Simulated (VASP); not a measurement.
ZnF2: stress against strain

ZnF2 (rutile, P4_2/mnm, 12.246 Å³/atom and stress up to 0.23 GPa in the relaxed cell, c along z) under a strain ε along c (axis z), the other axes held. PBE in VASP (plane waves, PAW), 600 eV, 8×8×10 Γ-centred mesh, Gaussian smearing 0.05 eV; ions are relaxed, or left where forces stay under 0.02 eV/Å, within the symmetry of each cell. Against the start cell, which lies near the measured one, the relaxed cell differs by 6.3 % in volume and 1.8 % in c; the values below rest on it. Stress is positive for a compressed cell.

Here s stands for strain and y for stress zz.

| strain (%) | stress zz (GPa) |
|---|---|
| -1.50 | 2.55 |
| -1.00 | 1.61 |
| 0.00 | -0.23 |
| 0.50 | -1.12 |
| 1.00 | -1.99 |
| 1.50 | -2.84 |
| 3.00 | ? |

Question: Using a straight line, estimate the missing y at s = 3.00 from the other rows, showing the fit.

Answer: Means: s 0.083333, y -0.337. About the means, the sum of products is -12.077 and the sum of squares of s is 6.7083; the slope is their ratio. Least squares gives y = -0.187 - 1.8002·s. Residuals (row less fit): 0.037, -0.003, -0.043, -0.033, -0.003, 0.047; standard error 0.040 (degrees of freedom: 4). The slope gives the elastic constant C33 = 180 ± 2 GPa (± standard error of the fit, which holds the terms cut off). At the withheld row, y = -0.187 - 1.8002 × 3.0 = -5.588 GPa. The calculation gives -5.20 GPa, 0.388 GPa above the prediction (5.0 % of the range of y in the table). The row lies outside the fitted rows, so this is an extrapolation. From the scatter of the fitted rows alone, a prediction at this place has a standard error of 0.063 GPa, so the miss is 6.2 times that.

A polynomial of degree 2 through the 11 other runs of the series gives -5.21 there, so most of the miss is curvature that the fit leaves out. Rows are the converged runs of the series near zero and its far end, less any whose ions stayed unrelaxed beside relaxed ones; series whose fitted rows scatter by over a few per cent of the range, as at a crossing or softening among them, aren't shown in this form. Most that stay on the fit to the last digits aren't either.
